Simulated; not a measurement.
## What S → Ir does to MoS2

Consider MoS2 in the 3R-MoS2 type structure (space group R3m, No. 160; a = 3.175 Å, c = 18.585 Å (hexagonal axes); layered, stacked along the Cartesian z axis).

Now apply this change: full substitution S → Ir; the structure is relaxed again.

Level of theory: r2SCAN+rVV10 (PAW; 500 eV plane waves; without spin-orbit coupling). Settings: 20×20×20 k-points, 0.05 eV Fermi–Dirac smearing, for the changed cell.

```tsv
quantity	base	changed	shift
volume per atom	18.03 Å³	14.48 Å³	-3.55 Å³
density	4.91 g/cm³	18.36 g/cm³	+13.45 g/cm³
lattice parameter a	3.175 Å	2.745 Å	-0.430 Å
c/a ratio	5.853	7.273	+1.420
space group	R3m (No. 160)	R3m (No. 160)	–
shortest interatomic distance	2.403 Å	2.661 Å	+0.2572 Å
band gap	1.02 eV	zero	–
```

Cost of the whole job for the changed cell (relaxation, final SCF and bands): very roughly 50 core-minutes.

Stability against distortions was not tested. As relaxed here, MoIr2 is a hypothetical phase, not in the database extracts checked. All final runs are without spin polarisation. MoIr2 changed shape or symmetry markedly on relaxing and may have left the parent's structure type.
